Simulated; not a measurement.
Base system: CdTe in the zinc blende structure (space group F-43m, No. 216; a = 6.618 Å).

The other end (x = 1) is ZnTe in the zinc blende structure (space group F-43m, No. 216): 29.49 Å³/atom, gap 1.08 eV.

Computed with PBE (plane waves to 420 eV, PAW, without spin-orbit coupling).

Base values:

* **Electron mass**: 0.053 mₑ (at Γ)
* **Band gap**: 0.59 eV
* **Gap character**: direct at Γ

Now apply this change: a fraction x = 0.75 of the Cd sites is given to Zn, ordered in a cell of 8 atoms (starting symmetry P-43m) and fully relaxed.

Tabulated Pauling electronegativity and covalent radius: Cd 1.69, 1.44 Å; Zn 1.65, 1.22 Å.

Starting cell:

```
CELL_PARAMETERS angstrom
     -6.29465     0.00000     0.00000
      0.00000    -6.29465     0.00000
      0.00000     0.00000     6.29465
ATOMIC_POSITIONS crystal
  Te 0.25000 0.25000 0.75000
  Te 0.75000 0.25000 0.25000
  Te 0.25000 0.75000 0.25000
  Te 0.75000 0.75000 0.75000
  Zn 0.00000 0.00000 0.00000
  Zn 0.50000 0.00000 0.50000
  Zn 0.00000 0.50000 0.50000
  Cd 0.50000 0.50000 0.00000
```

### Question
What happens to the electron mass?

### Answer
The electron mass becomes 0.071 mₑ (at Γ) (base: 0.053 mₑ (at Γ)).

### Question
What does the calculation give for the band gap after the change?

### Answer
The band gap increases by 0.298 eV (0.59 eV → 0.88 eV).

### Question
What does the calculation give for the gap character after the change?

### Answer
The gap character (in this cell's own zone, which can be folded) is still direct at Γ.

### Question
What does the calculation give for the deviation of the volume from the linear after the change?

### Answer
The deviation of the volume from the linear (Vegard-type) interpolation is -0.3 %.

### Question
Estimate the effect on the mean first-shell distances.

### Answer
The mean first-shell distances is Cd–Te 2.827 Å (end compound 2.866 Å), Zn–Te 2.691 Å (end compound 2.676 Å).

These are small ordered cells, not random alloys; other orderings at the same x differ. Spin-orbit coupling, missing from the scalar runs, can matter with Te. Masses are band curvatures over ±0.01 Å⁻¹ around the edge. Whether these cells are dynamically stable was not tested. Labels are those of the standard path for the cell's own space group.

The program is a code for electronic structure.
